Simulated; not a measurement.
Take HgTe in the zinc blende structure (space group F-43m, No. 216; a = 6.573 Å) as the base.

The other end (x = 1) is AuTe in the zinc blende structure (space group F-43m, No. 216; a hypothetical phase, not in the database extracts checked): 29.93 Å³/atom, gap zero; this end may not be an ambient phase.

All numbers come from r2SCAN, no spin-orbit coupling.

The change: a fraction x = 0.25 of the Hg sites is given to Au, ordered in a cell of 8 atoms (starting symmetry I-42m) and fully relaxed.

Starting cell:

```yaml
crystal:
  lattice:
    - [0.00000, -6.48576, 0.00000]
    - [0.00000, 0.00000, -6.48576]
    - [6.48576, 3.24288, 3.24288]
  atoms:
    - { symbol: Te, position: [0.62500, 0.62500, 0.75000] }
    - { symbol: Te, position: [0.12500, 0.12500, 0.75000] }
    - { symbol: Te, position: [0.37500, 0.87500, 0.25000] }
    - { symbol: Te, position: [0.87500, 0.37500, 0.25000] }
    - { symbol: Hg, position: [0.00000, 0.00000, 0.00000] }
    - { symbol: Au, position: [0.50000, 0.50000, 0.00000] }
    - { symbol: Hg, position: [0.75000, 0.25000, 0.50000] }
    - { symbol: Hg, position: [0.25000, 0.75000, 0.50000] }
```

**Question.** Estimate the effect on the mixing energy.

**Answer.** The mixing energy comes out as +0.02 eV/atom (to 0.01 eV only: unlike meshes or grids) (against an end that may be hypothetical).

**Question.** What does the calculation give for the mean first-shell distances after the change?

**Answer.** The mean first-shell distances comes out as Hg–Te 2.835 Å (end compound 2.846 Å), Au–Te 2.708 Å (end compound 2.689 Å).

These are small ordered cells, not random alloys; other orderings at the same x differ. Spin-orbit coupling, missing from the scalar runs, can matter with Hg and Te. Whether these cells are dynamically stable was not tested. All final runs are without spin polarisation. An odd electron count without spin: Hg3AuTe4 and AuTe. The zero or small gap of HgTe can change with the level of theory.
